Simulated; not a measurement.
# Pressure series in CdI2

Start from CdI2 in the CdI2 type structure (space group P-3m1, No. 164; a = 4.153 Å, c = 6.551 Å; layered, stacked along the Cartesian z axis).

Cell and atoms are relaxed at each pressure.

Calculations: DFT with PBEsol-D3(BJ), PAW potentials and a 420 eV plane-wave cutoff, spin-orbit coupling left out.

Notes on the quantities. enthalpy: H = E + PV relative to the base's energy.

```
variant           band gap  width of the top valence band       enthalpy
----------------  --------  -----------------------------  -------------
base               2.17 eV                        1.54 eV              –
pressure −1 GPa    2.25 eV                        1.26 eV  -0.21 eV/atom
pressure 0.3 GPa   2.15 eV                        1.62 eV  +0.06 eV/atom
pressure 0.7 GPa   2.11 eV                        1.70 eV  +0.14 eV/atom
pressure 1.5 GPa   2.06 eV                        1.85 eV  +0.30 eV/atom
pressure 3 GPa     1.94 eV                        2.08 eV  +0.58 eV/atom
pressure 5 GPa     1.76 eV                        2.30 eV  +0.95 eV/atom
pressure 7.5 GPa         ?                              ?  +1.38 eV/atom
pressure 10 GPa    1.41 eV                        2.68 eV  +1.81 eV/atom
```

Task: Fill in the withheld entries from the trend.

Result: 
- pressure 7.5 GPa, band gap: 1.57 eV
- pressure 7.5 GPa, width of the top valence band: 2.51 eV

Spin-orbit coupling, missing from the scalar runs, can matter with I. Load acts through the strain it causes; cell and atoms are relaxed under it. No phonon test of stability was made. No other phases were tried under pressure.
